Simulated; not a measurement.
## BN, response to strain

The parent structure is BN in the wurtzite structure (space group P6_3mc, No. 186).

Space group P6₃mc (No. 186); a = b = 2.5232 Å, c = 4.1751 Å, α = β = 90.00°, γ = 120.00°

| atom | site | symmetry | x | y | z |
|---|---|---|---|---|---|
| B | 2b | 3m. | 0.3333 | 0.6667 | 0.0003 |
| N | 2b | 3m. | 0.3333 | 0.6667 | 0.3747 |

Strains are applied to the cell and any free atomic positions relax.

Computed with LDA (PAW, no spin-orbit coupling).

Candidates:
(a) isotropic strain +1.20 %
(b) isotropic strain +2.40 %
(c) isotropic strain +3.00 %
(d) isotropic strain +0.60 %
(e) isotropic strain +1.80 %

Notes on the quantities. energy relative to the base: free energy F.

**Question.** Order them by energy relative to the base, lowest first.

**Answer.** (d) isotropic strain +0.60 % (+2.3 meV/atom), (a) isotropic strain +1.20 % (+9.1 meV/atom), (e) isotropic strain +1.80 % (+20 meV/atom), (b) isotropic strain +2.40 % (+35 meV/atom), (c) isotropic strain +3.00 % (+54 meV/atom)

No phonon test of stability was made.
